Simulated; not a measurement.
**What Si → Mg does to ZrSi2**

Start from ZrSi$_{2}$ (space group Cmcm, No. 63; a = 3.675 Å, b = 14.571 Å, c = 3.656 Å).

Perturbation: Mg takes the place of Si on all its sites; the structure is relaxed again.

Method: PBEsol (plane waves to 420 eV, PAW, no spin-orbit coupling), earlier PAW set. Γ-centred 11×11×11 mesh, Fermi–Dirac width 0.05 eV, for the changed cell.

The volume per atom goes up by 5.30 Å³ to 21.62 Å³ and the density decreases by 1.42 g/cm³, from 5.00 g/cm³ to 3.58 g/cm³. The space group stays Cmcm (No. 63) and the shortest interatomic distance rises by 0.635 Å (2.412 Å → 3.047 Å). The band gap stays zero.

Final structure:

```
Mg2Zr
1.0
    2.25750    -6.49615     0.00000
    2.25750     6.49615     0.00000
    0.00000     0.00000     4.42224
Mg Zr
4 2
Direct
  0.91619   0.08381   0.75000
  0.08381   0.91619   0.25000
  0.25137   0.74863   0.75000
  0.74863   0.25137   0.25000
  0.58067   0.41933   0.75000
  0.41933   0.58067   0.25000
```

Stability against distortions was not tested. As relaxed here, Mg2Zr is a hypothetical phase, not in the database extracts checked. All final runs are without spin polarisation. Mg2Zr changed shape or symmetry markedly on relaxing and may have left the parent's structure type. Mg2Zr has a high density of states at the Fermi level and may be magnetic at this level.

The program is a code for electronic structure.
